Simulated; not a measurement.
rock salt AlN, (001) cell, strained to MgO (AlN held in this type, which need not be the stable form; held in plane at the lattice of MgO): strain +4.50 and +4.50 % in plane, -3.11 % along the normal after relaxing.

```yaml
crystal:
  lattice:
    - [3.00776, 0.00000, 0.00000]
    - [0.00000, 3.00776, 0.00000]
    - [0.00000, 0.00000, 3.94381]
  atoms:
    - { symbol: Al, position: [0.00000, 0.00000, 0.00000] }
    - { symbol: N, position: [0.50000, 0.50000, 0.00000] }
    - { symbol: Al, position: [0.50000, 0.50000, 0.50000] }
    - { symbol: N, position: [0.00000, 0.00000, 0.50000] }
```

Levels used, each named beside its values: PBE (plane waves to 420 eV, PAW); HSE06 (plane waves to 420 eV, PAW). Geometries and values that name no level are of the first. Scalar-relativistic, without spin–orbit coupling; PBE gaps are too small against experiment. Its k-point mesh 10×10×8, Fermi–Dirac width 0.01 eV. HSE06 ran on meshes of its own (7×7×5); its edges and gaps are taken over the mesh and over extra points off it, mostly where PBE has its edges.

All levels ran on one geometry.

```
level     mesh  gap (eV)  valence edge over the mean potential (eV)  conduction edge (eV)
-----  -------  --------  -----------------------------------------  --------------------
PBE    10×10×8      3.43                                       6.42                  9.85
HSE06    7×7×5         ?                                          ?                     ?
```

Problem. Complete the blanks.

Solution. 
- HSE06, gap (eV): 4.70
- HSE06, valence edge over the mean potential (eV): 5.61
- HSE06, conduction edge (eV): 10.32
